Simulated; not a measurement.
Take SnTe in the rock salt structure (space group Fm-3m, No. 225; a = 6.3697 Å) as the base.

Levels (PAW): r2SCAN (500 eV, no spin-orbit coupling); HSE06+SOC (420 eV, noncollinear with spin-orbit coupling).

The geometry is relaxed with r2SCAN.

```
Property           Value
---------------  -------
r2SCAN band gap  0.13 eV
```

Question: Predict the band gap from HSE06+SOC.

Answer: The band gap shrinks to about 0.03 eV, at L (r2SCAN: 0.13 eV).

Single points use the geometry relaxed with r2SCAN. HSE06 gaps are upper bounds (no full band path). Differences between runs with and without spin-orbit coupling are approximate. Spin-orbit coupling, missing from the scalar runs, can matter with Te. No phonon test of stability was made. The HSE06+SOC gap comes from a 6×6×6 k-mesh, and so small a gap is sensitive to the mesh. A zero or small gap of SnTe can be the functional's error rather than a property of the material.
